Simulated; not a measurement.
Response to strain in W

Base system: W in the bcc (W type) structure (space group Im-3m, No. 229; a = 3.184 Å). Axes: x, y, z lie along the cube axes.

Strains are applied to the cell and any free atomic positions relax; under biaxial strain the out-of-plane vector relaxes too; under stress the whole cell relaxes.

Computed with PBE (PAW; 420 eV plane waves; spin-orbit coupling left out).

Notes on the quantities. pressure: mean of the normal stresses, compression positive; energy relative to the base: free energy F.

| case | pressure | volume per atom | energy relative to the base | space group |
|---|---|---|---|---|
| base | 0.0 GPa | 16.13 Å³ | 0 meV/atom | Im-3m (No. 229) |
| biaxial strain −2.27 %, plane normal [001], relaxed out of plane | … | 15.69 Å³ | … | I4/mmm (No. 139) |
| biaxial strain +1.11 %, plane normal [110], relaxed out of plane | -3.8 GPa | 16.35 Å³ | +6.6 meV/atom | Fmmm (No. 69) |
| isotropic strain −1.28 % | 12.8 GPa | 15.52 Å³ | +24 meV/atom | Im-3m (No. 229) |
| uniaxial stress, 5 GPa compression along z | – | … | … | I4/mmm (No. 139) |
| tensor shear ε_xz = +0.86 % | 0.1 GPa | 16.13 Å³ | +2.2 meV/atom | Fmmm (No. 69) |

Q: What belongs in the blanks?

A: 
- biaxial strain −2.27 %, plane normal [001], relaxed out of plane, pressure: 9.3 GPa
- biaxial strain −2.27 %, plane normal [001], relaxed out of plane, energy relative to the base: +32 meV/atom
- uniaxial stress, 5 GPa compression along z, volume per atom: 16.05 Å³
- uniaxial stress, 5 GPa compression along z, energy relative to the base: +2.8 meV/atom

Without a gap, meshes like the base's 20×20×20 leave anisotropic stresses uncertain by several tenths of a GPa, and small strain energies with them. Beyond what the load breaks, stability against distortions was not tested. All final runs are without spin polarisation.
